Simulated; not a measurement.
## PbTiO3 under a change: tensor shear ε_xz = −2.40 %

The parent structure is PbTiO3 (space group P4mm, No. 99; a = 3.838 Å, c = 4.785 Å). Axes: x, y, z lie along a, b, c of the conventional cell.

Modification: a pure shear with ε_xz = ε_zx = -0.0240; the atoms relax in the strained cell.

Level of theory: PBE (PAW; 420 eV plane waves; no SOC), earlier PAW set. k-mesh 9×9×7 (Γ-centred); smearing 0.05 eV (Fermi–Dirac).

| quantity | base | changed | shift |
|---|---|---|---|
| space group | P4mm (No. 99) | Pm (No. 6) | – |
| shortest interatomic distance | 1.740 Å | 1.741 Å | +0.001 Å |
| energy relative to the base (free energy F) | 0 meV/atom | +3.4 meV/atom | +3.4 meV/atom |
| pressure (mean of the normal stresses, compression positive) | -0.1 kbar | 2.7 kbar | +2.8 kbar |
| band gap | 1.98 eV | 2.00 eV | +0.02 eV |
| gap character | – | indirect, Y₂ → Γ | – |
| smallest direct gap | 2.89 eV | 2.88 eV | -0.018 eV |
| largest internal atomic displacement | – | 0.079 Å | – |
| stress (xx, yy, zz, yz, xz, xy; compression positive) | – | (0.34, 0.20, 0.28, 0.00, 1.63, 0.00) GPa | – |

With Pb present, leaving out spin-orbit coupling can change the band edges. Whether these cells are dynamically stable was not tested. All final runs are without spin polarisation. k-point labels follow each cell's own Brillouin zone.
